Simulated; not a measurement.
Consider La vacancy in LaNbO4 (I4_1/a), charge state -3. The step: a nearby La atom hops onto the vacant site; the atom moves 3.77 Å along (-0.47, 0.00, 0.24) of the unit cell; the moving atom starts with neighbours O at 2.41, O at 2.43, O at 2.49, O at 2.51, 2 O at 2.56, O at 2.58, O at 2.65 Å and ends with O at 2.41, O at 2.43, O at 2.49, O at 2.51, 2 O at 2.56, O at 2.58, O at 2.65 Å. DFT values are from the program (plane-wave PAW, 420 eV unless said) in a cell of 96 host sites, spin-restricted, static, with no finite-size correction. The charge state is imposed; whether it is stable for some Fermi level was not computed. Forms of the defect that were not tried may lie lower. For the PBE band: the saddle point's order was not checked, and it lies on a symmetry element of the cell, where a band can be held.

| Level | Forward barrier (eV) | Cost of the band or of the saddle's single point |
|---|---|---|
| CHGNet universal potential (has no charge state), its own band | 2.16 | - |
| PBE, the Γ point alone, band relaxed | 2.12 | roughly 60 core-minutes |
| PBE, a 2×2×2 k-point mesh shifted by half a step, same geometries | 2.11 | about 7 core-minutes (a rough figure) |

The program is an electronic-structure code.
